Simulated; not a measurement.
We consider 1T (CdI2-type) PtTe2, described by r²SCAN (plane waves, PAW).

Run with plane-wave cutoff 600 eV, 12×12×8 k mesh (along the axes of the cell as run), Fermi–Dirac smearing 0.1 eV, finite displacements, scalar-relativistic PAW data made under PBE.

The cell has the measured lattice parameters. Conventional cell: a = 4.0259 Å, b = 4.0259 Å, c = 5.2209 Å, α = 90.00°, β = 90.00°, γ = 120.00°.

Space group P-3m1 (No. 164); a = 4.026 Å, b = 4.026 Å, c = 5.221 Å, α = 90.00°, β = 90.00°, γ = 120.00°

```tsv
atom	site	symmetry	x	y	z
Te	2d	3m.	0.3333	0.6667	0.2609
Pt	1a	-3m.	0.0000	0.0000	0.0000
```

Harmonic phonon frequencies (cm⁻¹; i marks an imaginary mode):

```
q point                        frequencies
-------  ---------------------------------
Γ            0 0 0 108 108 156 167 173 173
M        85 87 106 118 118 156 157 168 177
A         40 40 52 125 125 153 171 179 179
```

No imaginary mode appears at these points.

Note: the cell isn't this level's own, so it is under some stress, which shifts stiffness and frequencies.

The program is an electronic-structure code.
